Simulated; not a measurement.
## Zr: response to strain

The parent structure is Zr in the hcp (Mg type) structure (space group P6_3/mmc, No. 194; a = 3.230 Å, c = 5.179 Å; relaxed with 0.1 eV smearing). Axes: x lies along a and z along c of the hexagonal cell.

Strains are applied to the cell and any free atomic positions relax; under biaxial strain the out-of-plane vector relaxes too.

Levels (PAW): PBE (420 eV, scalar-relativistic without spin-orbit coupling); r2SCAN (500 eV, scalar-relativistic without spin-orbit coupling).

The base cell above is that of PBE; each level relaxes its own structures.

Notes on the quantities. pressure: mean of the normal stresses, compression positive.

| case | pressure, PBE | pressure, r2SCAN |
|---|---|---|
| biaxial strain −2.52 %, plane normal [001], relaxed out of plane | 2.5 GPa | 2.9 GPa |
| isotropic strain +0.89 % | -2.4 GPa | -2.4 GPa |
| isotropic strain +1.25 % | -3.3 GPa | -3.3 GPa |
| isotropic strain +4.03 % | -9.0 GPa | -9.2 GPa |
| uniaxial strain ε_xx = −5.23 % | 5.0 GPa | 5.3 GPa |
| uniaxial strain ε_xx = +5.71 % | -4.7 GPa | -4.7 GPa |
| uniaxial strain ε_zz = +1.29 % | -1.2 GPa | -1.2 GPa |
| tensor shear ε_xy = −2.07 % | 0.0 GPa | 0.0 GPa |
| strain tensor (xx, yy, zz, yz, xz, xy) = (+1.02, +2.16, +0.33, −0.24, −1.17, −0.29) % | -3.0 GPa | -3.1 GPa |
| strain tensor (xx, yy, zz, yz, xz, xy) = (−0.71, −0.48, −0.12, −1.32, −0.82, +0.10) % | 1.2 GPa | 1.3 GPa |
| strain tensor (xx, yy, zz, yz, xz, xy) = (+0.88, +1.65, +2.25, −0.61, +0.34, −0.93) % | -4.1 GPa | -4.2 GPa |
| strain tensor (xx, yy, zz, yz, xz, xy) = (+0.71, −0.99, +0.16, −0.19, +1.07, −0.16) % | 0.1 GPa | 0.1 GPa |

The two levels differ by at most about 0.4 GPa. They put the cases in the same order.

Stability against distortions was not tested. The final runs are not spin-polarised.
